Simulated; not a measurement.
System: In3GaSbAs3 (model structure, Pmm2, No. 25, 8 atoms in the cell). Method: r²SCAN (PAW).

Run with plane-wave cutoff 560 eV, 14×14×6 k mesh (along the axes of the cell as run), Fermi–Dirac smearing 0.05 eV, scalar-relativistic PAW data made under PBE.

Cell (relaxed with PBEsol):

```xyz
8
Lattice="4.3116 0.0000 0.0000 0.0000 4.2933 0.0000 0.0000 0.0000 12.2201" Properties=species:S:1:pos:R:3 pbc="T T T"
In     0.0000     0.0000     0.0529
As     2.1558     0.0000     1.5700
In     2.1558     2.1467     3.1017
As     0.0000     2.1467     4.6179
In     0.0000     0.0000     6.1456
As     2.1558     0.0000     7.6757
Ga     2.1558     2.1467     9.0010
Sb     0.0000     2.1467    10.5149
```

Question: What does this level give for the band gap and smallest direct gap on the k points sampled?

Answer: 
- band gap = 0.01 eV (under three smearing widths, so not firm)
- smallest direct gap on the k points sampled = 0.05 eV (under three smearing widths, so not firm)

Note: the relaxation could raise the start's symmetry but not lower it, so the cell can be a saddle point; cell and atoms aren't relaxed at this level (largest force component 0.03 eV/Å, pressure 0.7 GPa).

Both gaps are read on the 14×14×6 mesh only. The highest valence state lies one mesh step from Γ and the lowest conduction state at Γ, so a gap as small as 0.01 eV may close between the mesh points, and the cell may be a semimetal at this level.

Spin–orbit coupling is not included; it can also close the smallest gap of 0.01 eV.

Computed values are for the static lattice.

Cost on a shared machine: around 15 core-minutes (rough).

A model structure was made by putting elements into a prototype or built by hand; it is no filed structure, need not be a known phase, and can be a saddle point held by its symmetry.
